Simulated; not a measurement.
# A computed series for KMgF3: pressure series

Consider KMgF₃ in the cubic perovskite structure (space group Pm-3m, No. 221; a = 3.991 Å).

Cell and atoms are relaxed at each pressure.

The values are results of PBEsol/PAW, without spin-orbit coupling, not measurements.

| case | volume per atom | band gap |
|---|---|---|
| base | 12.72 Å³ | 7.12 eV |
| pressure −2 GPa | 13.10 Å³ | 6.91 eV |
| pressure −1 GPa | 12.90 Å³ | 7.01 eV |
| pressure 0.3 GPa | 12.67 Å³ | 7.15 eV |
| pressure 0.7 GPa | 12.60 Å³ | 7.18 eV |
| pressure 1.5 GPa | 12.47 Å³ | 7.26 eV |
| pressure 3 GPa | 12.24 Å³ | 7.40 eV |
| pressure 5 GPa | 11.97 Å³ | 7.57 eV |
| pressure 7.5 GPa | 11.68 Å³ | 7.77 eV |
| pressure 10 GPa | 11.41 Å³ | 7.96 eV |

Load acts through the strain it causes; cell and atoms are relaxed under it. No phonon test of stability was made. No other phases were tried under pressure.
